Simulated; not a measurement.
Si (diamond structure), Σ27 (115) [1-10] symmetric tilt. One Ga atom replaces one Si atom in a bicrystal of 88 atoms (one solute to 78 Å² of one boundary, a high coverage); atoms relaxed, cell held. Energies count from the site farthest from both boundaries, which lies only 5.5 Å away; negative means that the solute is drawn to the site. The cell is neutral, and spin is allowed where the electrons are odd. k-points: Γ-centred 1×6×1 mesh; occupations: Fermi-Dirac, 0.050 eV; spin-polarised, moments started parallel. Spin-orbit coupling is left out.

Sites tried, by distance from the nearest boundary plane (Å): 0.63, 0.63, 1.08, 2.08.

Q: Does Ga segregate by PBE, and with what energy at each site?

A: 0.63 Å: 0.32 eV; 0.63 Å: 0.32 eV; 1.08 Å: -0.15 eV; 2.08 Å: -0.04 eV. The most favoured site tried binds it by 0.15 eV.
